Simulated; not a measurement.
SnO2 under load (space group P4_2/mnm), PBE, rigid bands. Condition of this run: uniaxial stress along c of 4 GPa (compression positive) (the target of the relaxation). Band gap 1.11 eV, N_c = 2.12e18 cm⁻³ and N_v = 4.87e19 cm⁻³ at 300 K, conductivity masses along y (a = (4.79, 0.00, 0.00) Å; b = (0.00, 4.79, 0.00) Å; c = (0.00, 0.00, 3.17) Å) of 0.217 mₑ (electrons) and 1.42 mₑ (holes). Take k_BT = 0.02585 eV.

Find the intrinsic carrier density and the intrinsic Fermi level.

n_i = √(N_c N_v) exp(−E_g/2k_BT) = 1.02e19 × exp(−21.47) = 4.8e9 cm⁻³. The level lies (k_BT/2) ln(N_v/N_c) = 41 meV from mid-gap (positive towards the conduction band). Each 0.1 eV added to the gap lowers n_i by a factor of 6.9.

What thermal injection velocity √(2k_BT/πm) limits a ballistic channel along the direction named?

1.15e7 cm/s for electrons and 4.51e6 cm/s for holes, a ratio of √(m_h/m_e) = 2.56, for dilute carriers.

A film of it is 5 nm thick, with its normal along the direction named. Estimate the confinement energies in an infinite well.

ħ²π²/(2m t²) = 0.376 eV·nm²/(m/mₑ × t²) gives 69.3 meV for electrons and 10.6 meV for holes, so the gap would widen to about 1.19 eV. Finite barriers and nonparabolic bands lower this, and with several valleys or bands the heaviest mass along the normal sets the lowest level, not this average.

Rigid bands with the computed gap, which PBE puts far too low for SnO2, so the real intrinsic density is many orders of magnitude smaller; masses take one relaxation time for all states. Spin-orbit coupling is left out; where it splits the top of the valence band, N_v and the p-type Seebeck coefficient come out somewhat high without it. Geometry: cell and atoms relaxed with PBEsol.
